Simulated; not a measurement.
Consider the energy of the reaction as written. Reaction: 3 cell B → cell A. The sign is products less reactants.

Cell A: a sheet of composition Zn3 laid out as a (0001) plane of Zn (hcp, P6₃/mmc), 3 atoms, hexagonal cell of 5.29 Å (24.2 Å²), symmetry P6/mmm, 0.0 Å thick under 16 Å of vacuum, in-plane vectors held at the crystal's; planes from bottom to top: Zn3, all atoms in one plane; Zn missing from the crystal's sites; a model cell; spin state with PBE: run without spin, k-point mesh 10×10×1.
```
CELL_PARAMETERS angstrom
      5.28778     0.00000     0.00000
     -2.64389     4.57935     0.00000
      0.00000     0.00000    16.00000
ATOMIC_POSITIONS crystal
  Zn 0.50000 0.00000 0.50000
  Zn 0.00000 0.50000 0.50000
  Zn 0.50000 0.50000 0.50000
```

Cell B: a sheet of composition Zn laid out as a (0001) plane of Zn (hcp, P6₃/mmc), 1 atom, hexagonal cell of 2.64 Å (6.1 Å²), symmetry P6/mmm, 0.0 Å thick under 16 Å of vacuum, in-plane vectors held at the crystal's; planes from bottom to top: Zn; all atoms within 0.5 Å of the crystal's sites, so no reconstruction; a model cell; spin state with PBE: run without spin, k-point mesh 20×20×1.
```
CELL_PARAMETERS angstrom
      2.64389     0.00000     0.00000
     -1.32195     2.28968     0.00000
      0.00000     0.00000    16.00000
ATOMIC_POSITIONS crystal
  Zn 0.00000 0.00000 0.50000
```

Plane-wave PAW calculations with the program, its PAW set soft_1, cutoff 420 eV, 500 eV for r2SCAN. The structures are at rest with PBE, within the held lattices; other levels are single points on them. Neutral cells; Fermi-Dirac smearing of at most 0.10 eV in the solids, energies taken to zero width. The lattices are those relaxed with PBE or held as stated, so at other levels the solids can be strained, which adds to the spread. A dispersion term (D3(BJ), or D4 for r2SCAN) was computed beside these levels and is taken off wherever the name lacks it. Nuclei at rest; no vibrational terms. Cell A has symmetry P6/mmm and got no random move, so less symmetric positions, which may lie lower, weren't tried. Cell B has symmetry P6/mmm and got no random move, so less symmetric positions, which may lie lower, weren't tried.

Task: Predict the value from r2SCAN.

Result: 1.37 eV, for 3 cell B → cell A.

Task: What do the other levels give, and how wide is the spread?

Result: 
```
Method  value (eV)  less r2SCAN
------  ----------  -----------
PBE           1.05        -0.32
```

The levels span 0.32 eV, from PBE (1.05) to r2SCAN (1.37).
